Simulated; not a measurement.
## (Ba,Pb)ZrO3: BaPbZr$_{2}$O$_{6}$

A 20-atom cell of (Ba,Pb)ZrO3 started in the perovskite structure, site fractions Ba 0.500, Pb 0.500, short-range order +0.33 among the nearest mixed sites (0 is random, a negative value favours unlike neighbours), space group Pmc2_1 at the end, reached from a start without symmetry. Ba and Pb are ordered in alternate layers along the long axis.

Calculation: PBE (plane waves to 420 eV, PAW). Scalar-relativistic, without spin–orbit coupling; with elements this heavy it can move edges by tenths of an eV. Its k-point mesh 4×4×3, Fermi–Dirac width 0.01 eV.

- volume per atom = 15.01 Å³
- Ba–O bonds = 2.977 Å on average, from 2.748 to 3.262 (24)
- O–Zr bonds = 2.124 Å on average, from 2.042 to 2.229 (24)
- Ba–Zr distances (neighbouring cations, not bonds) = 3.653 Å on average, from 3.626 to 3.678 (16)
- Pb–Zr distances (neighbouring cations, not bonds) = from 3.398 to 3.769 Å for the 12 shortest; the longest of the 16 around the off-centre Pb atoms are left out
- check of the structure type = not passed: over a tenth of the atoms count other neighbours than the ideal type within 1.2 times their shortest bond (scaled by covalent radii), so no mixing enthalpy is given
- PBE gap over the mesh and listed points off it = 3.64 eV

```yaml
crystal:
  lattice:
    - [4.24015, 4.24084, 0.00002]
    - [-4.21628, 4.21710, 0.00022]
    - [-0.00025, 0.00030, 8.39329]
  atoms:
    - { symbol: Pb, position: [0.06358, 0.02585, 0.99831] }
    - { symbol: Ba, position: [0.01179, 0.99987, 0.49829] }
    - { symbol: Pb, position: [0.56373, 0.47042, 0.99830] }
    - { symbol: Ba, position: [0.51182, 0.49608, 0.49831] }
    - { symbol: Zr, position: [0.50812, 0.99213, 0.24832] }
    - { symbol: Zr, position: [0.50812, 0.99213, 0.74827] }
    - { symbol: Zr, position: [0.00816, 0.50391, 0.24833] }
    - { symbol: Zr, position: [0.00815, 0.50389, 0.74825] }
    - { symbol: O, position: [0.46717, 0.97450, 0.99829] }
    - { symbol: O, position: [0.49098, 0.03582, 0.49829] }
    - { symbol: O, position: [0.96731, 0.52126, 0.99830] }
    - { symbol: O, position: [0.99084, 0.46017, 0.49830] }
    - { symbol: O, position: [0.25305, 0.73944, 0.27195] }
    - { symbol: O, position: [0.25306, 0.73944, 0.72466] }
    - { symbol: O, position: [0.72098, 0.26805, 0.23080] }
    - { symbol: O, position: [0.72097, 0.26805, 0.76580] }
    - { symbol: O, position: [0.22096, 0.22784, 0.23089] }
    - { symbol: O, position: [0.22098, 0.22785, 0.76569] }
    - { symbol: O, position: [0.75304, 0.75644, 0.27179] }
    - { symbol: O, position: [0.75306, 0.75647, 0.72478] }
```
